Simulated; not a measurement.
Start of a relaxation of (InP)3/(InAs)5 wurtzite (0001) superlattice on InP (InP and InAs held in this type, which need not be the stable form):

```
CELL_PARAMETERS angstrom
      4.20699     0.00000     0.00000
     -2.10349     3.64336     0.00000
      0.00000     0.00000    28.74479
ATOMIC_POSITIONS crystal
  In 0.33333 0.66667 0.00000
  P  0.33333 0.66667 0.09029
  In 0.66667 0.33333 0.12006
  P  0.66667 0.33333 0.21035
  In 0.33333 0.66667 0.24012
  P  0.33333 0.66667 0.33041
  In 0.66667 0.33333 0.36018
  As 0.66667 0.33333 0.45641
  In 0.33333 0.66667 0.48815
  As 0.33333 0.66667 0.58437
  In 0.66667 0.33333 0.61611
  As 0.66667 0.33333 0.71234
  In 0.33333 0.66667 0.74407
  As 0.33333 0.66667 0.84030
  In 0.66667 0.33333 0.87204
  As 0.66667 0.33333 0.96826
```

Method: PBE (plane waves to 420 eV, PAW). No spin–orbit coupling. Its k-point mesh 9×9×1, Fermi–Dirac width 0.01 eV.

Held fixed: cell quantities a, b, angles; free forces relaxed under 0.02 eV/Å.

Task: What does it relax into, and how much energy is released?

Result: The energy falls by 0.138 eV, and the end has space group P3m1, which the start had and the run cannot lower.

```
CELL_PARAMETERS angstrom
      4.20699     0.00000     0.00000
     -2.10349     3.64336     0.00000
      0.00000     0.00000    28.64883
ATOMIC_POSITIONS crystal
  In 0.33333 0.66667 0.00038
  P  0.33333 0.66667 0.09051
  In 0.66667 0.33333 0.12071
  P  0.66667 0.33333 0.21100
  In 0.33333 0.66667 0.24118
  P  0.33333 0.66667 0.33155
  In 0.66667 0.33333 0.36166
  As 0.66667 0.33333 0.45506
  In 0.33333 0.66667 0.48946
  As 0.33333 0.66667 0.58271
  In 0.66667 0.33333 0.61720
  As 0.66667 0.33333 0.71043
  In 0.33333 0.66667 0.74497
  As 0.33333 0.66667 0.83815
  In 0.66667 0.33333 0.87270
  As 0.66667 0.33333 0.96580
```
